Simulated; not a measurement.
A self-consistent single point, without spin polarisation, of a hypothetical layered CdO2 (P-3m1, 3 atoms in the cell) with the unnamed code. The cell has no O–O bonds, unlike the known cubic pyrite-type peroxide CdO2.

Method: LDA (PW92), default PAW files made with PBE (plane waves; the unnamed code).

```xyz
3
Lattice="3.4762 0.0000 0.0000 -1.7381 3.0105 0.0000 0.0000 0.0000 4.1481" Properties=species:S:1:pos:R:3 pbc="T T T"
Cd     0.0000     0.0000     0.0000
O      1.7381     1.0035     3.1350
O      0.0000     2.0070     1.0130
```

Reference input (self-consistent single point, DFT, LDA (PW92), plane waves, default PAW files made with PBE): kpoints.mp_grid.grid = 14 14 11; hamiltonian.xc = lda; hamiltonian.pseudopotentials = {kind: paw} (the program's default PAW files); scf.occupations.method = gaussian; scf.occupations.width = 0.0073 Ry. This run's input differs from it in these lines:

Unnamed-code input:
```diff
@@ -16,3 +16,3 @@
 scf:
-  occupations: { method: gaussian, width: 0.0073 Ry }
+  occupations: { method: gaussian, width: 0.0037 Ry }
 output:
```

Output (repeated stretches shortened):

```
SCF iter   1: F=—  HF=-9222.780947 eV  |F-HF|=—  |Δ(HF+E_count)|=         —  Δρ=1.77e-2  dr2=9.46e-2  ethr=1.77e-3  ⟨swp⟩=5.9  Hψ=19326  notcnv=0
all-band conjugate gradients solve this SCF's bands
preconditioner: auto → LDOS
SCF iter   2: F=—  HF=-9222.757846 eV  |F-HF|=—  |Δ(HF+E_count)|=   2.31e-2  Δρ=1.17e-2  dr2=2.42e-2  ethr=2.96e-4  ⟨swp⟩=2.1  Hψ=9614  notcnv=0  defer=1
   [... lines left out ...]
SCF iter   5: F=—  HF=-9222.750592 eV  |F-HF|=—  |Δ(HF+E_count)|=   8.69e-5  Δρ=6.07e-4  dr2=1.70e-4  ethr=1.88e-6  ⟨swp⟩=1.8  Hψ=5632  notcnv=0  defer=1
SCF iter   6: F=—  HF=-9222.750551 eV  |F-HF|=—  |Δ(HF+E_count)|=   4.13e-5  Δρ=2.13e-4  dr2=2.84e-5  ethr=5.32e-7  ⟨swp⟩=2.5  Hψ=6278  notcnv=0  defer=1
SCF iter   7: F=—  HF=-9222.750568 eV  |F-HF|=—  |Δ(HF+E_count)|=   1.77e-5  Δρ=3.87e-5  dr2=4.31e-7  ethr=8.87e-8  ⟨swp⟩=2.6  Hψ=6457  notcnv=0  defer=1
SCF iter   8: F=-9222.750568 eV  HF=-9222.750568 eV  |F-HF|=9.96e-9  |Δ(HF+E_count)|=   5.88e-8  Δρ=7.89e-6  dr2=1.92e-8  ethr=3.13e-10  ⟨swp⟩=5.0  Hψ=18881  notcnv=0
SCF 1 converged in 8 iterations: F = -9222.750568 eV  dr2 = 1.92e-8
Free energy (F): -9222.750568 eV
Internal energy: -9222.744383 eV  (E = F + TS)
E sigma→0 (E₀):  -9222.747476 eV
Entropy (-TS):   -0.006185 eV (-2.062 meV/atom)
Fermi energy:    5.970391 eV
--- Forces (eV/Å), atoms counted from 1 ---
  atom   1  Cd     0.00000000    -0.00000000     0.00000000
  atom   2  O      0.00000000    -0.00000000     0.48890408
  atom   3  O     -0.00000000     0.00000000    -0.48890408
--- Stress (GPa, compression-positive) ---
      -16.065075       0.000000      -0.000000
        0.000000     -16.065075       0.000000
       -0.000000       0.000000     -12.912238
  P = ⅓ Tr σ = -15.0141 GPa (-150.141 kbar)
  The stress holds the Pulay correction. Without it, at fixed plane waves, as pw.x and ABINIT print it: P = -15.7901 GPa
```

The run converged in 8 iterations. Against the reference run the free energy goes up by 3.0 meV/atom, the pressure hardly changes (-14.96 to -15.01 GPa) and the largest force moves little (0.493 to 0.489 eV/Å).

The starting cell comes from a database of computed structures (which also holds hypothetical and non-ambient phases and stackings), without a prior relaxation at this level. With a pressure of about -15 GPa the cell is away from its equilibrium volume at this level. The unnamed code's pressure includes its estimate of the finite-basis (Pulay) stress. Without the estimate this run gives -15.79 GPa. The run gives a metal: the bands overlap by about 0.83 eV, as the O 2p bands are not filled without O–O bonds. This says nothing about the gap of the known peroxide, and a spin-polarised state was not tried.
